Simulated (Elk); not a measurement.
## Several settings converged on Al (Fm-3m, 1 atom in the cell)

```
CELL_PARAMETERS angstrom
      0.00000     2.03107     2.03107
      2.03107     0.00000     2.03107
      2.03107     2.03107     0.00000
ATOMIC_POSITIONS crystal
  Al 0.00000 0.00000 0.00000
```

Base method: PBEsol, all-electron FP-LAPW, Elk's shipped species files, APW+lo basis with extra local orbitals (Elk).

Base settings: xctype = 22; rgkmax = 8; stype = 3; swidth = 0.00367493 Ha; ngridk = 8 8 8; gmaxvr = 16 1/bohr; nxlo = 2; lorbcnd = true; lmaxi = 2.

**The width of Gaussian smearing**

In this ladder: stype = 0; ngridk = 13 13 13.

Narrow widths need finer meshes than wide ones, so the last steps can hold mesh noise.

Only quantities that move along the ladder and can be compared are tabulated; pressure and forces are left out, as mesh noise rules them at narrow widths.

| swidth | total energy (no entropy term) less the last step's (meV/atom) |
|---|---|
| 0.0367493 Ha | 98.75 |
| 0.0183747 Ha | 26.20 |
| 0.0110248 Ha | 9.72 |
| 0.00734986 Ha | 4.13 |
| 0.00367493 Ha | 0.67 |
| 0.00183747 Ha | 0.00 |

Widest swidth that holds the total energy (no entropy term) within 5 meV/atom of the last step, with all finer ones: 0.00734986 Ha; the step before is off by 9.7 meV/atom.

**The SCF threshold**

Moved along: epsengy.

The mesh stays at the base's, so the ladder's end is converged at best in this setting alone.

Only quantities that move along the ladder and can be compared are tabulated.

```tsv
epspot	free energy less the last step's (meV/atom)
3.7e-05 Ha	1.29
3.7e-06 Ha	-0.07
3.7e-07 Ha	0.01
3.7e-08 Ha	0.00
3.7e-09 Ha	0.00
```

Coarsest epspot that holds the free energy within 0.5 meV/atom of the last step, with all finer ones: 3.7e-06 Ha; the step before is off by 1.3 meV/atom.

On the base run: the starting cell has typed, rounded lattice constants, without a prior relaxation at this level. Its lattice was rescaled by up to half a per cent. Values depend on the basis (sphere radii, cutoffs, local orbitals), which need not be converged.

Left out of this page: 2 runs of the series outside the window shown, repeating another row's setting, or not comparable; 5 runs of the series failed or unconverged.
